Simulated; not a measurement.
**Input and output of a self-consistent single point for TiSi2 (Cmcm, 6 atoms in the cell) (unnamed code)**

Method of the run: PBE, harder PAW files (source: dft) (plane waves; the unnamed code).

Input:

Unnamed-code input:
```yaml
# TiSi2
crystal:
  lattice:
    - [1.803847, -7.118663, 0.000000]
    - [1.803847, 7.118663, 0.000000]
    - [0.000000, 0.000000, 3.549660]
  atoms:
    - { symbol: Si, position: [0.939000, 0.061000, 0.250000] }
    - { symbol: Si, position: [0.061000, 0.939000, 0.750000] }
    - { symbol: Si, position: [0.250000, 0.750000, 0.250000] }
    - { symbol: Si, position: [0.750000, 0.250000, 0.750000] }
    - { symbol: Ti, position: [0.604000, 0.396000, 0.250000] }
    - { symbol: Ti, position: [0.396000, 0.604000, 0.750000] }
basis:
  ecutwfc: 54.4 Ry
kpoints:
  mp_grid: { grid: [6, 6, 6], shift: [0.5, 0.5, 0.5] }
hamiltonian:
  xc: pbe
  pseudopotentials: { kind: paw, source: dft }
scf:
  occupations: { method: cold, width: 0.0037 Ry }
output:
  forces: true
  eigenvalues: true
  stress: true
```

The program printed (abridged):

```
WARN dft: RAYON_NUM_THREADS=1 ignored (pool sized by the plan → 1); use --threads N
basis.fft_grid_basis auto: the FFT boxes are laid along the combinations [[1, 1, 0], [0, 1, 0], [0, 0, 1]] of the cell's own vectors, 3.608, 7.344 and 3.550 Å …
Pseudopotentials: kind: paw
Pseudopotential: Si, paw, valence charge 4
Pseudopotential: Ti, paw, valence charge 12
Crystal: 6 atoms, lattice volume = 91.162 Å³
Basis set: ecut = 740.1497058908735 eV, 4169 PW (Γ), FFT grids on a1+a2, a2, a3, exchange–correlation on 72×144×64 points (8 copies of the dense FFT grid, shifted against one another)
Bands: 26, of which v1, the nominal top of the filled ones, is band 20 counted from 1 (19 counted from 0)
Symmetry: 8 space group operations
Space group: Cmcm (ITA 63), of the structure as read, at distance tolerance 4.5e-5 Å
k-points: 36 of 216
Initial density: superposition of atomic densities (chi_scale 0.1, normalization cell, long waves kept (reshape's long-wave potential 0.05 eV rms))
Initial wavefunctions: pseudopotential atomic-orbital guess
Eigensolver: davidson
Functional: x = pbe(κ = 0.804, μ = 0.2195149727645171), c = pbe(β = 0.06672455060314922)
SCF iter   1: F=—  HF=-7548.506781 eV  |F-HF|=—  |Δ(HF+E_count)|=         —  Δρ=9.82e-2  dr2=1.32e1  ethr=3.10e-3  ⟨swp⟩=8.1  Hψ=5115  notcnv=0
all-band conjugate gradients solve this SCF's bands
preconditioner: auto → Kerker (q_TF=auto, 2.378 Å⁻¹)
SCF iter   2: F=—  HF=-7545.773783 eV  |F-HF|=—  |Δ(HF+E_count)|=    2.73e0  S|Δr|=    0.00e0  Δρ=3.27e-2  dr2=1.01e0  ethr=3.10e-3  ⟨swp⟩=4.0  Hψ=2506  notcnv=0  defer=53
SCF iter   3: F=—  HF=-7545.687114 eV  |F-HF|=—  |Δ(HF+E_count)|=   8.67e-2  S|Δr|=    0.00e0  Δρ=1.78e-2  dr2=3.44e-1  ethr=2.52e-3  ⟨swp⟩=2.2  Hψ=1149  notcnv=0  defer=51
SCF iter   4: F=—  HF=-7545.624098 eV  |F-HF|=—  |Δ(HF+E_count)|=   6.30e-2  S|Δr|=    0.00e0  Δρ=2.78e-3  dr2=1.66e-2  ethr=8.59e-4  ⟨swp⟩=2.2  Hψ=1288  notcnv=0  defer=51
SCF iter   5: F=—  HF=-7545.622862 eV  |F-HF|=—  |Δ(HF+E_count)|=   1.24e-3  S|Δr|=    0.00e0  Δρ=1.92e-3  dr2=4.37e-3  ethr=4.14e-5  ⟨swp⟩=2.4  Hψ=1594  notcnv=0  defer=50
SCF iter   6: F=—  HF=-7545.622207 eV  |F-HF|=—  |Δ(HF+E_count)|=   6.55e-4  S|Δr|=    0.00e0  Δρ=2.87e-4  dr2=8.65e-5  ethr=1.09e-5  ⟨swp⟩=2.0  Hψ=1125  notcnv=0  defer=50
SCF iter   7: F=—  HF=-7545.622372 eV  |F-HF|=—  |Δ(HF+E_count)|=   1.65e-4  S|Δr|=    0.00e0  Δρ=5.12e-5  dr2=1.72e-6  ethr=2.16e-7  ⟨swp⟩=2.1  Hψ=1275  notcnv=0  defer=49
SCF iter   8: F=—  HF=-7545.622372 eV  |F-HF|=—  |Δ(HF+E_count)|=   5.21e-8  S|Δr|=    0.00e0  Δρ=1.15e-5  dr2=1.15e-7  ethr=4.29e-9  ⟨swp⟩=2.3  Hψ=1417  notcnv=0  defer=49
SCF iter   9: F=-7545.622372 eV  HF=-7545.622372 eV  |F-HF|=2.29e-8  |Δ(HF+E_count)|=   1.75e-8  S|Δr|=    0.00e0  Δρ=4.05e-6  dr2=2.54e-8  ethr=2.50e-10  ⟨swp⟩=12.7  Hψ=4917  notcnv=0
SCF 1 converged in 9 iterations: F = -7545.622372 eV  dr2 = 2.54e-8
SCF converged after 9 iterations
Stability not checked (fill_not_monotonic)
Free energy (F): -7545.622372 eV
Harris-Foulkes:  -7545.622372 eV  (|F-HF|=2.29e-8)
Internal energy: -7545.622662 eV  (E = F + TS)
E sigma→0 (E₀):  -7545.622469 eV
Entropy (-TS):   0.000291 eV (0.048 meV/atom)
Fermi energy:    11.909447 eV
Step filling:    the computed levels leave a gap of 0.0404 eV = 0.8 smearing widths
--- Per-component energies (eV) ---
  E_band       = -264.252260
  E_kinetic    = 1158.622596
  E_local      = -3197.015606  (includes V_loc(G=0)·N_el)
  E_nonlocal   = 729.099778
  E_hartree    = 942.995669
  E_xc         = -587.337934
  E_vxc        = -634.654654  (∫ρ·V_xc dr)
  E_paw        = -4004.573538  (= ΣΔE_a)
  E_vpaw       = -206.287062  (= ΣTr[D̂ρ^β])
  E_aug_tail   = 0.000003  (compensation charges beyond the density's cutoff)
  E_ewald      = -2587.413631
  E_smearing   = 0.000291  (= −TS)
  E_closure    = -0.000000  (closes the sum)
  Σ components = -7545.622372   (vs F -7545.622372, Δ=0.00e0)
--- Forces (eV/Å), atoms counted from 1 ---
  atom   1  Si     0.00000000    -0.49459585     0.00000000
  atom   2  Si     0.00000000     0.49459585     0.00000000
  atom   3  Si     0.00000000     0.02679485     0.00000000
  atom   4  Si     0.00000000    -0.02679485     0.00000000
  atom   5  Ti     0.00000000    -0.27892276     0.00000000
  atom   6  Ti     0.00000000     0.27892276     0.00000000
  max |Σ_I F_I| component: 0.00e0 eV/Å
--- Stress (GPa, compression-positive) ---
       -5.026581       0.000000       0.000000
        0.000000     -10.609966       0.000000
        0.000000       0.000000      -1.916323
  P = ⅓ Tr σ = -5.8510 GPa (-58.510 kbar)
  The stress holds the Pulay correction. Without it, at fixed plane waves, as pw.x and ABINIT print it: P = -5.8531 GPa
--- Band table (eV; the first three rows and the last of 36) ---
  k-point 0: bands = ["-45.0869", "-45.0821", "-21.4228", "-21.4023", "-21.3941", "-21.3703", "-21.3417", "-21.3284", "-0.3642", "1.5248", "3.8939", "6.7768", "8.4947", "8.5210", "9.1588", "9.4644", "9.9628", "10.4458", "10.4911", "11.7100", [...]
  k-point 1: bands = ["-45.0847", "-45.0811", "-21.4153", "-21.3984", "-21.3923", "-21.3831", "-21.3575", "-21.3542", "0.2746", "2.0885", "4.3270", "5.8252", "7.0114", "7.7545", "8.8427", "9.1635", "10.0753", "10.1018", "10.6878", "11.0993", [...]
  k-point 2: bands = ["-45.0820", "-45.0807", "-21.4096", "-21.4036", "-21.3935", "-21.3913", "-21.3740", "-21.3694", "1.5148", "3.1887", "3.2541", "4.6850", "6.2251", "7.6004", "8.5668", "9.1867", "9.8997", "9.9469", "10.7116", "10.9790", [...]
  k-point 35: bands = ["-45.0827", "-45.0814", "-21.4123", "-21.4072", "-21.3806", "-21.3785", "-21.3740", "-21.3700", "1.5095", "2.3578", "3.3157", "4.0521", "7.3213", "8.3802", "8.7207", "9.5185", "9.8293", "10.1221", "10.6649", "11.6997", [...]
```

The run converged in 9 iterations.

The starting cell was generated: these elements placed on a structure prototype, without a prior relaxation; it need not be a known phase or ordering of this composition. Its lattice was rescaled by a random factor within 2.5 % of one. Spin polarisation is off. With a pressure of about -6 GPa the cell is away from its equilibrium volume at this level. The unnamed code's pressure includes its estimate of the finite-basis (Pulay) stress.
